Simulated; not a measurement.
For 2HA TaS2 (model structure), PBEsol (PAW) gives:

lattice constant a: 3.294 Å
lattice parameter c: 12.082 Å

Q: What does PBE-D3(BJ) (PAW) give for the same quantities?

A: 
- lattice constant a: 3.301 Å (grows by 0.2 %)
- lattice parameter c: 11.737 Å (decreases by 2.9 %)

Changes are worked out from the printed values.

Unless a cell is named, each level is at its own relaxed cell (PBEsol 18.92, PBE-D3(BJ) 18.46 Å³/atom).

Levels without +SOC leave out spin–orbit coupling, which shifts energies and cells of such heavy elements.

The program's density-functional and Hartree–Fock values are scalar-relativistic unless marked +SOC, with PAW data made under PBE.

A model structure was made by putting elements into a prototype or built by hand; it is no filed structure, need not be a known phase, and can be a saddle point held by its symmetry.
